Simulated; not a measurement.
Functionals compared on the (110) surface of spinel ZnGa2O4 in its 1x1 cell (cut with top plane 2 Ga + 2 O, bottom plane 2 Ga + 2 O), relaxed from an ideal cut (the real face may reconstruct), outermost plane spacing 0.14 Å in the ideal cut (one of several cuts of this face), with 2 Ga, 4 O a cell over the bulk's ratio, in the program (plane waves, PAW). The structure was relaxed with PBE; the other rows are single points on it, each with its references at the same level. Cutoff 420 eV (500 eV for r2SCAN).

Slab: 62 atoms, Ga18O36Zn8, 12.2 Å thick at the start; k 5x3x1, smearing 0.025 eV, dipole-corrected; all atoms relaxed; symmetry of the start imposed; no spin (no spin-polarised run to compare, though such a face may carry moments), no spin-orbit, no U. The slab shows no gap over 0.04 eV on its mesh. These notes are the PBE run's.

```tsv
functional	work function of the top face (eV)	ionisation potential (eV)	rough cost of the single point
PBE	7.13	7.24	–
LDA	7.50	7.61	roughly 9 core-minutes
PBEsol	7.19	7.29	around 11 core-minutes (rough)
RPBE	6.99	7.10	about 10 core-minutes (a rough figure)
r2SCAN	7.43	7.57	about 17 core-minutes (a rough figure)
```

The program is an electronic-structure code.
